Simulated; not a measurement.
Start of a relaxation of InP/ZnSe (001) superlattice on InP, mixed-cation interfaces in a 2x1 pattern:

```xyz
48
Lattice="8.4295 0.0000 0.0000 0.0000 4.2147 0.0000 0.0000 0.0000 34.6133" Properties=species:S:1:pos:R:3 pbc="T T T"
Zn     0.0000     0.0000    34.6133
In     4.2148     0.0000     0.0000
P      2.1074     0.0000     1.4889
P      6.3221     0.0000     1.4889
In     2.1074     2.1074     2.9779
In     6.3221     2.1074     2.9779
P      0.0000     2.1074     4.4668
P      4.2148     2.1074     4.4668
In     0.0000     0.0000     5.9558
In     4.2148     0.0000     5.9558
P      2.1074     0.0000     7.4447
P      6.3221     0.0000     7.4447
In     2.1074     2.1074     8.9336
In     6.3221     2.1074     8.9336
P      0.0000     2.1074    10.4226
P      4.2148     2.1074    10.4226
In     0.0000     0.0000    11.9115
In     4.2148     0.0000    11.9115
P      2.1074     0.0000    13.4004
P      6.3221     0.0000    13.4004
In     2.1074     2.1074    14.8894
In     6.3221     2.1074    14.8894
P      0.0000     2.1074    16.3783
P      4.2148     2.1074    16.3783
Zn     0.0000     0.0000    17.8672
In     4.2148     0.0000    17.8672
Se     2.1074     0.0000    19.2628
Se     6.3221     0.0000    19.2628
Zn     2.1074     2.1074    20.6583
Zn     6.3221     2.1074    20.6583
Se     0.0000     2.1074    22.0538
Se     4.2148     2.1074    22.0538
Zn     0.0000     0.0000    23.4493
Zn     4.2148     0.0000    23.4493
Se     2.1074     0.0000    24.8448
Se     6.3221     0.0000    24.8448
Zn     2.1074     2.1074    26.2403
Zn     6.3221     2.1074    26.2403
Se     0.0000     2.1074    27.6358
Se     4.2148     2.1074    27.6358
Zn     0.0000     0.0000    29.0313
Zn     4.2148     0.0000    29.0313
Se     2.1074     0.0000    30.4268
Se     6.3221     0.0000    30.4268
Zn     2.1074     2.1074    31.8223
Zn     6.3221     2.1074    31.8223
Se     0.0000     2.1074    33.2178
Se     4.2148     2.1074    33.2178
```

The numbers are results of PBE (plane waves to 420 eV, PAW), not measurements. Spin–orbit coupling is left out. Its k-point mesh 3×6×1, Fermi–Dirac width 0.01 eV.

Held fixed: cell quantities a, b, angles; free forces relaxed under 0.025 eV/Å.

Q: What does it relax into, and how much energy is released?

A: The energy falls by 1.174 eV, and the end has space group Pmm2, which the start had and the run cannot lower.

```xyz
48
Lattice="8.4295 0.0000 0.0000 0.0000 4.2147 0.0000 0.0000 0.0000 34.2796" Properties=species:S:1:pos:R:3 pbc="T T T"
Zn     0.0000     0.0000    34.3503
In     4.2147     0.0000     0.1799
P      1.9894     0.0000     1.3971
P      6.4401     0.0000     1.3971
In     2.0895     2.1074     2.8951
In     6.3400     2.1074     2.8951
P      0.0000     2.1074     4.4035
P      4.2147     2.1074     4.3610
In     0.0000     0.0000     5.8870
In     4.2147     0.0000     5.8529
P      2.1176     0.0000     7.3582
P      6.3119     0.0000     7.3582
In     2.1170     2.1074     8.8471
In     6.3125     2.1074     8.8471
P      0.0000     2.1074    10.3209
P      4.2147     2.1074    10.3493
In     0.0000     0.0000    11.8080
In     4.2147     0.0000    11.8403
P      2.0956     0.0000    13.3115
P      6.3339     0.0000    13.3115
In     2.0069     2.1074    14.7983
In     6.4226     2.1074    14.7983
P      0.0000     2.1074    16.3918
P      4.2147     2.1074    16.1953
Zn     0.0000     0.0000    17.4842
In     4.2147     0.0000    17.6272
Se     2.0138     0.0000    19.1577
Se     6.4157     0.0000    19.1577
Zn     2.1000     2.1074    20.5203
Zn     6.3295     2.1074    20.5203
Se     0.0000     2.1074    21.9011
Se     4.2147     2.1074    21.8761
Zn     0.0000     0.0000    23.2670
Zn     4.2147     0.0000    23.2462
Se     2.1136     0.0000    24.6228
Se     6.3159     0.0000    24.6228
Zn     2.1136     2.1074    25.9900
Zn     6.3159     2.1074    25.9900
Se     0.0000     2.1074    27.3463
Se     4.2147     2.1074    27.3660
Zn     0.0000     0.0000    28.7125
Zn     4.2147     0.0000    28.7339
Se     2.0982     0.0000    30.0910
Se     6.3313     0.0000    30.0910
Zn     2.0106     2.1074    31.4588
Zn     6.4189     2.1074    31.4588
Se     0.0000     2.1074    32.8973
Se     4.2147     2.1074    32.7413
```
